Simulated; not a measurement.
**MgB2: response to strain**

Take MgB₂ (space group P6/mmm, No. 191; relaxed with 0.1 eV smearing) as the base.

```xyz
3
Lattice="3.0753 0.0000 0.0000 -1.5377 2.6633 0.0000 0.0000 0.0000 3.5248" Properties=species:S:1:pos:R:3 pbc="T T T"
Mg     0.0000     0.0000     0.0000
B      1.5377     0.8878     1.7624
B      0.0000     1.7755     1.7624
```

Cartesian axes are those of the cell as printed.

Strains are applied to the cell and any free atomic positions relax.

Calculations: PBE/PAW, spin-orbit coupling left out.

Notes on the quantities. energy relative to the base: free energy F.

| uniaxial strain ε_zz (%) | energy relative to the base (meV/atom) |
|---|---|
| 0 | 0.0 |
| 0.5 | ? |
| 1 | 0.8 |
| 1.5 | 1.8 |
| 2 | 3.1 |
| 2.5 | 4.9 |
| 3 | 7.0 |

### Question
Fit ΔE = Aε² + Bε³ (ε in %) to the rows shown and predict the withheld row.

### Answer
Least squares on the printed values gives A = 0.799 and B = -0.0069 meV/atom (largest residual 0.0 meV/atom); this predicts 0.2 meV/atom, and the run gives 0.2 meV/atom, in agreement.

Stability against distortions was not tested. All final runs are without spin polarisation.
